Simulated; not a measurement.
Cell and atoms of molten Hf18O36H: The frame is taken from the liquid, at a set temperature of 3300 K (mean kinetic temperature of the stretch 3431 K), run with the CHGNet potential and a short-range wall. O atoms were pushed apart under 1.9 Å during the dynamics, to hinder bonds among them. The volume is set by the preparation, not predicted. It is a model cell: composition and starting density were chosen by hand, and all elements were melted together. Formal charges leave 1 electron over. Levels lie close to the Fermi energy in this frame, and no moments were tried. The stretch lasted under a few ps.

```xyz
55
Lattice="8.8963 0.0000 0.0000 0.0000 8.8963 0.0000 0.0000 0.0000 8.8963" Properties=species:S:1:pos:R:3 pbc="T T T"
Hf     0.8093     0.8819     7.8076
Hf     5.4439     6.0365     1.5836
Hf     3.3012     1.1642     4.6988
Hf     3.6301     8.8176     1.3419
Hf     7.8662     6.8637     6.9501
Hf     6.0830     5.0641     4.9803
Hf     8.6511     1.4556     4.1400
Hf     7.0482     3.4786     7.5034
Hf     1.0251     4.1262     6.2285
Hf     5.5126     3.0170     2.5783
Hf     0.7152     6.6313     3.5668
Hf     8.2324     4.0488     1.8082
Hf     7.9004     8.0007     1.1827
Hf     2.7503     7.0892     5.9538
Hf     3.9955     3.4144     8.2171
Hf     1.8325     6.0593     0.2075
Hf     6.5918     8.1856     4.0841
Hf     5.0260     8.8763     7.6257
O      6.3068     7.3472     8.5309
O      7.2144     3.6049     3.7614
O      8.5240     3.4095     8.6562
O      1.1089     5.5051     1.9299
O      5.2755     4.3992     6.8755
O      6.7478     1.2105     4.0148
O      3.3240     2.9729     6.1878
O      5.7603     2.4927     0.5121
O      8.8394     2.1964     6.9528
O      7.9420     8.8292     7.9326
O      3.7760     6.8369     7.7222
O      1.6428     2.0995     4.5867
O      2.1618     4.3643     8.4574
O      6.6088     4.6039     0.9433
O      5.9542     1.5408     6.9663
O      8.6157     6.2697     0.3498
O      1.0908     5.9692     7.0093
O      3.5228     0.9456     8.6116
O      8.4404     8.1343     5.1314
O      3.6115     6.8915     1.3488
O      1.7222     8.2983     0.8694
O      7.8021     6.4269     3.0444
O      7.9891     4.6973     6.1700
O      3.8814     5.7619     5.1624
O      1.8680     8.8133     6.4718
O      4.1027     1.0003     3.0013
O      1.1111     4.9529     4.4931
O      0.1001     8.6989     3.0614
O      2.5110     7.8408     3.9188
O      4.1329     8.7389     5.8435
O      8.3951     2.0724     2.1024
O      6.1166     6.9748     5.4354
O      3.9561     4.3449     1.5085
O      5.3762     6.4970     3.2831
O      4.9130     3.6701     4.1706
O      6.0014     8.3435     1.7720
H      3.7500     5.1177     4.3418
```

Method: PBE, scalar-relativistic without spin-orbit coupling (plane waves to 420 eV, PAW). Sampling: the zone centre alone; Fermi-Dirac width 0.1 eV; no spin polarisation, though the count of electrons is odd. One k-point is coarse where levels lie close to the Fermi energy, as here: forces can move by some tenths of an eV/Å on a denser mesh.

Q: What static pressure (without the ions' kinetic part) does the frame have on this sampling and cutoff?

A: 4.97 GPa

Q: Predict the force on each atom.

A: 
```
atom     Fx     Fy     Fz
----  -----  -----  -----
Hf1    3.04  -3.92   2.29
Hf2   -3.59   1.18  -5.91
Hf3   -1.84   1.55   2.77
Hf4   -1.99  -1.52   3.21
Hf5    0.17   2.04   1.68
Hf6   -2.39  -1.66  -0.78
Hf7    1.86  -0.15  -2.44
Hf8   -2.23  -5.03   2.15
Hf9    3.61  -2.82   0.79
Hf10  -0.02  -3.27  -3.78
Hf11   4.19   2.51  -0.67
Hf12   3.55   0.20  -0.86
Hf13   0.80   0.76  -1.49
Hf14   0.66   0.62   1.56
Hf15   0.49  -1.11  -0.97
Hf16   1.90   4.75   1.14
Hf17   0.59  -0.93  -3.88
Hf18   1.36  -0.86  -0.82
O19    0.15  -1.28  -0.91
O20    1.39   2.05  -1.37
O21    1.29   1.90   3.99
O22    0.01  -1.80   2.39
O23    1.72   0.20   1.35
O24   -2.72   0.33   0.79
O25   -1.67  -0.76   2.46
O26   -1.87  -0.13  -1.21
O27   -1.26   2.90  -6.20
O28    2.62  -0.63   0.90
O29   -1.46   1.15  -1.10
O30   -2.79   0.78  -0.78
O31    1.61  -4.71  -2.10
O32    0.13  -0.33   0.59
O33    0.68   1.34   0.08
O34   -1.29   1.80  -2.48
O35   -0.45   2.67  -0.64
O36    0.18   2.17  -1.55
O37   -1.30  -1.39   2.62
O38    0.18  -0.99  -0.29
O39   -2.16   0.98  -1.39
O40   -2.81   0.08  -1.47
O41   -2.56   1.24  -0.53
O42    0.74  -3.69  -2.85
O43   -2.36   1.98   1.21
O44    1.49   1.69  -2.38
O45    0.28  -0.14   0.97
O46   -1.42  -0.26  -2.74
O47   -1.12   0.02   1.15
O48    2.23  -1.21   0.38
O49    0.61   0.82   0.50
O50    1.52  -0.49   5.69
O51    2.59  -0.95  -0.25
O52    0.13  -0.18   5.67
O53   -3.11   0.83   2.20
O54    0.73   0.15   1.33
H55   -0.13   1.51   1.96
```
(forces in eV/Å)
